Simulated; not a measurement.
Band offset of BeTe/CdS (001) on BeTe by the potential line-up, from a (001) superlattice of 6 double layers of BeTe and 6 of CdS (both in the zinc blende type), in-plane lattice that of BeTe; the last plane of CdS is replaced by that of BeTe, so both interfaces are alike; the cell holds Be6Te7Cd6S5 (CdS held in this type, which need not be the stable form). Offsets are the edge of CdS less that of BeTe.

Values marked by level come from PBE (plane waves to 420 eV, PAW); HSE06 (plane waves to 420 eV, PAW); HSE06 with spin-orbit coupling (plane waves to 420 eV, PAW). Geometries and values that name no level are of the first. Values not marked SOC have no spin–orbit coupling. Its k-point mesh 6×6×1, Fermi–Dirac width 0.01 eV. HSE06 ran on meshes of its own (4×4×1, 5×5×4, 5×5×3); its edges and gaps are taken over the mesh and over extra points off it, mostly where PBE has its edges.

| quantity (eV) | BeTe | CdS |
|---|---|---|
| valence edge over the bulk's mean potential (HSE06) | 0.481 | 0.629 |
| conduction edge over the same (HSE06) | 3.182 | 2.605 |

In the superlattice the mean electrostatic potential energy in CdS lies -1.206 eV against that in BeTe (PBE).

**Question.** Work out the offsets and the type of alignment.

**Answer.** Valence: 0.629 − (0.481) + (-1.206) = -1.058 eV. Conduction: 2.605 − (3.182) + (-1.206) = -1.783 eV. The junction is type II (staggered).
